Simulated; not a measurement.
A self-consistent single point of NbP (I4_1md, 4 atoms in the cell) with the unnamed code.

Method of the run: LDA (PW92), PAW files made with PBE (plane waves; the unnamed code).

```
NbP
1.0
   -1.67710     1.67710     5.74757
    1.67710    -1.67710     5.74757
    1.67710     1.67710    -5.74757
Nb P
2 2
Direct
  0.74988   0.74988   0.00000
  0.49988   0.99988   0.50000
  0.33275   0.33275   0.00000
  0.08275   0.58275   0.50000
```

Reference input (self-consistent single point, DFT, LDA (PW92), plane waves, PAW files made with PBE): basis.ecutwfc = 420 eV; kpoints.mp_grid.grid = 14 14 14; kpoints.mp_grid.shift = 0.5 0.5 0.5; hamiltonian.xc = lda; hamiltonian.pseudopotentials = {kind: paw} (the program's default PAW files); scf.occupations.method = cold; scf.occupations.width = 0.1 eV. This run's input differs from it in these lines:

Unnamed-code input:
```diff
@@ -19,3 +19,3 @@
 scf:
-  occupations: { method: cold, width: 0.1 eV }
+  occupations: { method: cold, width: 0.5 eV }
 output:
```

Output, abridged:

```
   [... lines left out ...]
SCF 1 converged in 6 iterations: F = -10341.410634 eV  dr2 = 1.17e-8
Free energy (F): -10341.410634 eV
Internal energy: -10341.538040 eV  (E = F + TS)
E sigma→0 (E₀):  -10341.453103 eV
Entropy (-TS):   0.127406 eV (31.852 meV/atom)
Fermi energy:    14.427522 eV
--- Forces (eV/Å), atoms counted from 1 ---
  atom   1  Nb    -0.00000000     0.00000000    -0.01375939
  atom   2  Nb     0.00000000     0.00000000    -0.01375939
  atom   3  P     -0.00000000     0.00000000     0.01376720
  atom   4  P      0.00000000    -0.00000000     0.01376720
--- Stress (GPa, compression-positive) ---
      -10.458896       0.000000      -0.000000
        0.000000     -10.458896      -0.000000
       -0.000000      -0.000000      -9.957231
  P = ⅓ Tr σ = -10.2917 GPa (-102.917 kbar)
  The stress holds the Pulay correction. Without it, at fixed plane waves, as pw.x and ABINIT print it: P = -10.3262 GPa
```

The run converged in 6 iterations. Against the reference run the free energy goes up by 15.8 meV/atom, the pressure goes from -10.03 to -10.29 GPa and the largest force stays at 0.014 eV/Å in size, but the forces on all atoms reverse their direction: at the width of 0.1 eV, Nb is pushed towards +z and P towards -z.

The starting cell comes from a database of computed structures (which also holds hypothetical and non-ambient phases and stackings), without a prior relaxation at this level. Its lattice was rescaled by a random factor within 2.5 % of one. Spin polarisation is off. With a pressure of about -10 GPa the cell is away from its equilibrium volume at this level. The unnamed code's pressure includes its estimate of the finite-basis (Pulay) stress.
